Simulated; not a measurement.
Take SnO (space group Cmce, No. 64; a = 4.5089 Å, b = 5.1626 Å, c = 12.1443 Å; a layered orthorhombic polymorph, not the usual tetragonal SnO) as the base.

Calculations: r2SCAN+rVV10, without spin-orbit coupling.

Base values:

The band gap is 1.64 eV.

It is then changed as follows: a free-standing slab of 2 layers (8 atoms, 4 a layer) is cut normal to the stacking axis, with 15 Å of vacuum and the in-plane cell relaxed.

**Question.** What does the calculation give for the band gap and gap character after the change?

**Answer.** The band gap rises by 0.57 eV, from 1.64 eV to 2.21 eV; the gap character is indirect, k = (0.300, -0.300, 0) in the run's primitive reciprocal basis → k = (0, 0.400, 0) in the run's primitive reciprocal basis.

Whether these cells are dynamically stable was not tested. k-point labels follow each cell's own Brillouin zone.
